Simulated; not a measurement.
## How far PBE-D3(BJ) and PBEsol-D3(BJ) part for MoSe2

Take MoSe2 in the 2H-MoS2 type structure (space group P6_3/mmc, No. 194; a = 3.2770 Å, c = 12.7310 Å; layered, stacked along the Cartesian z axis) as the base.

(Cell as relaxed with PBE-D3(BJ).)

Levels (PAW, earlier PAW set): PBE-D3(BJ) (420 eV, spin-orbit coupling left out); PBEsol-D3(BJ) (420 eV, without spin-orbit coupling).

Each level relaxes its own structure.

```tsv
quantity	PBE-D3(BJ)	PBEsol-D3(BJ)
volume per atom	19.73 Å³	18.56 Å³
lattice parameter a	3.277 Å	3.228 Å
lattice parameter c	12.731 Å	12.346 Å
band gap	0.74 eV	0.54 eV
gap character	indirect, Γ → K–Γ (47 % along)	indirect, Γ → K–Γ (47 % along)
electron mass (principal values)	0.47, 0.47, 0.67 mₑ	0.39, 0.41, 0.58 mₑ
hole mass (principal values)	0.75, 0.75, 1.6 mₑ	0.63, 0.63, 2.1 mₑ
```

PBE-D3(BJ)'s volume per atom lies 1.17 Å³ above PBEsol-D3(BJ)'s (6.3 %); PBE-D3(BJ)'s lattice parameter a lies 0.049 Å above PBEsol-D3(BJ)'s (1.5 %); PBE-D3(BJ)'s lattice parameter c lies 0.385 Å above PBEsol-D3(BJ)'s (3.1 %); PBE-D3(BJ)'s band gap lies 0.206 eV above PBEsol-D3(BJ)'s; the two agree on the gap character. Neither level is exact; PBEsol-D3(BJ) is the comparison here, not a measurement.

Effective masses come from finite differences of ±0.01 Å⁻¹. Stability against distortions was not tested.
